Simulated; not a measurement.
## Pulling apart fcc Ag on a (311) plane

A periodic column of 10 atoms of fcc Ag on a (311) plane, 12.5 Å high with a cross-section of 14.27 Å², is opened rigidly by δ between two planes (Ag and Ag) that lie 1.25 Å apart in the crystal; no atom relaxes. E is the energy per area over the closed crystal. It reaches 1.75 J/m² at δ = 3.5 Å and 1.780 J/m² at 7 Å, which is taken as W, the work of separation into unrelaxed faces. Rose's binding relation, made for metals, has E = W·[1 - (1 + t)·exp(-t)] with t = δ/λ, so each row gives a t, and t should be a line through zero in δ. At large t a small error in W moves t much: 1 % in W is about 0.05 at t = 3. Method: PBE (plane waves to 420 eV, PAW). All rows share a 15×9×4 k mesh and Fermi-Dirac smearing of 0.1 eV (energies taken to zero smearing), without spin polarisation or spin-orbit coupling.

```
δ (Å)     t  E (J/m²)
-----  ----  --------
0.30   0.50     0.158
0.45   0.74     0.304
0.60   0.99     0.465
0.80   1.33     0.680
1.00   1.66     0.882
1.70      ?         ?
```

Fit t of the 5 rows that show it with a straight line. With u = δ - 0.63, the rows have u = -0.33000, -0.18000, -0.03000, 0.17000, 0.37000. Means: u 0, t 1.044. About the means, the sum of products is 0.51240 and the sum of squares of u is 0.30800; the slope is their ratio. Least squares gives t = 1.044 + 1.664·u. Residuals (row less fit): 0.005, -0.004, -0.004, 0.003, 0.000; standard error 0.005 (degrees of freedom: 3). The slope gives λ = 0.60 Å, and the line's value at δ = 0 is 0.00, where the relation has zero. The relation's largest opening stress is W/(e·λ) = 1.780/(2.718 × 0.60) × 10 = 11 GPa; the steepest step between computed openings has 11 GPa.

Task: Predict the withheld t at δ = 1.70 from the fit, and compare with the calculation.

Result: u = 1.07000, so t = 1.044 + 1.664 × 1.07000 = 2.824. The calculation gives 2.88, 0.056 above the prediction (2.4 % of the range of t in the table). The row lies outside the fitted rows, so this is an extrapolation.

 Openings of 0.15, 1.3, 2.2 and 2.8 Å were run too and aren't shown. Only series are tabulated where E rises all the way to W of 0.6 J/m² or more and the shown t lie near a line through zero, so the table doesn't show how often the relation holds.

In energy, the predicted t means E = 1.780 × [1 - (1 + 2.82)·exp(-2.82)] = 1.37 J/m², against 1.39 J/m² from the run.

Each row is one calculation, so residuals can be the form's limits or numerical noise.
